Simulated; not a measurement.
Base system: CdS in the zinc blende structure (space group F-43m, No. 216; a = 5.927 Å). Axes: x, y, z lie along the cube axes.

Method: PBE, PAW, 420 eV (scalar-relativistic without spin-orbit coupling).

Free-standing slabs (2 atom(s) a layer) normal to [110] with 15 Å of vacuum; in-plane cell held at bulk.

One change was made to it. Results:

```tsv
quantity	base	after
gap character	–	direct at Γ
valence-band top at Γ (three highest levels, from the VBM)	0.00, 0.00, 0.00 eV	0.00, -0.14, -0.19 eV
excess energy per area of both faces (slab less bulk energy over the cell's area: twice a surface energy)	–	0.71 J/m²
band gap	1.04 eV	1.55 eV
```

Question: What was done to the base?
(A) 2 layers
(B) 7 layers
(C) 5 layers

Answer: C, 5 layers. For comparison, the band gap in the other runs: 2 layers gives 2.09 eV; 7 layers gives 1.42 eV.

Slab and bulk use different k-meshes, which limits the precision of the excess energy. Whether these cells are dynamically stable was not tested. k-point labels follow each cell's own Brillouin zone.
